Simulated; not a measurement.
Band offset of MgSe/CdS (001) on MgSe by the potential line-up, from a (001) superlattice of 6 double layers of MgSe and 6 of CdS (both in the zinc blende type), in-plane lattice that of MgSe; the last plane of CdS is replaced by that of MgSe, so both interfaces are alike; the cell holds Mg6Se7Cd6S5 (MgSe and CdS held in this type, which need not be the stable form). Offsets are the edge of CdS less that of MgSe.

Levels used, each named beside its values: PBE (plane waves to 420 eV, PAW); HSE06 (plane waves to 420 eV, PAW). Geometries and values that name no level are of the first. Spin–orbit coupling is left out; PBE gaps are too small against experiment. Its k-point mesh 6×6×1, Fermi–Dirac width 0.01 eV. HSE06 ran on meshes of its own (5×5×4); its edges and gaps are taken over the mesh and over extra points off it, mostly where PBE has its edges.

| quantity (eV) | MgSe | CdS |
|---|---|---|
| valence edge over the bulk's mean potential (HSE06) | -0.403 | 0.262 |
| conduction edge over the same (HSE06) | 3.103 | 2.235 |

In the superlattice the mean electrostatic potential energy in CdS lies -0.265 eV against that in MgSe (PBE).

**Question.** Work out the offsets and the type of alignment.

**Answer.** Valence: 0.262 − (-0.403) + (-0.265) = +0.400 eV. Conduction: 2.235 − (3.103) + (-0.265) = -1.133 eV. The junction is type I (straddling).
